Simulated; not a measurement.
Cl on the 1x1 (111) surface of fcc Ag, one in a 2x1 cell, started at the site 'hollow Ag-Ag-Ag over Ag at depth 4.7 Å'

Computed with PBE (plane waves to 420 eV, PAW).

Slab: 9 atoms, 7.1 Å thick at the start under the adsorbate (thin: gaps and levels are the slab's own); k 6x12x1, smearing 0.1 eV, dipole-corrected; 4 atoms held, the rest relaxed; held to the start's symmetry, so lower structures may exist; no spin, no spin-orbit, no U, no dispersion correction. At the end it is bonded to 3 Ag. In PBE it is, or lies within 0.03 eV of, the lowest of the starts that converged.

The adsorption energy against ½ Cl2(g) comes out as -0.94 eV and the work function of the top face is 6.16 eV. The change of the work function is 1.72 eV and the change of the step from the bottom to the top vacuum level, against the clean slab is 1.72 eV. The energy released by relaxation is 0.084 eV, the height of the binding atom over the mean of the host atoms within 0.3 Å of the top one comes out as 1.991 Å and the nearest host atoms of the binding atom are one Ag at 2.53 Å and two Ag at 2.68 Å. The largest move of a host atom is 0.06 Å and the cost is very roughly 4 core-minutes.

A negative adsorption energy means that the adsorbate is more stable on the surface than in its reference.
